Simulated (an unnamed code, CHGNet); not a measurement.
For TaN (P-6m2, No. 187, 2 atoms in the cell; start mp-1459; a measured phase of this formula has another space group), the machine-learned potential CHGNet-r²SCAN (trained on r²SCAN data) gives:

```
Item                  Result
-------------------  -------
lattice parameter a  2.942 Å
lattice parameter c  2.888 Å
```

Question: What does r²SCAN (unnamed code, plane waves, PAW) give for the same quantities?

Answer: 
- lattice constant a: 2.936 Å (decreases by 0.2 %)
- lattice parameter c: 2.885 Å (shrinks by 0.1 %)

Changes are worked out from the printed values.

Unless a cell is named, each level is at its own relaxed cell (CHGNet-r²SCAN 10.83, r²SCAN 10.77 Å³/atom).

Levels without +SOC leave out spin–orbit coupling, which shifts energies and cells of such heavy elements.

Caveats: the relaxation could not lower the start's symmetry, so the cell can be a saddle point above a distorted one (CHGNet-r²SCAN, r²SCAN). The unnamed code's density-functional and Hartree–Fock values are scalar-relativistic unless marked +SOC, with PAW data made under PBE.

A start named mp-… is a Materials Project structure, which need not be a measured phase.
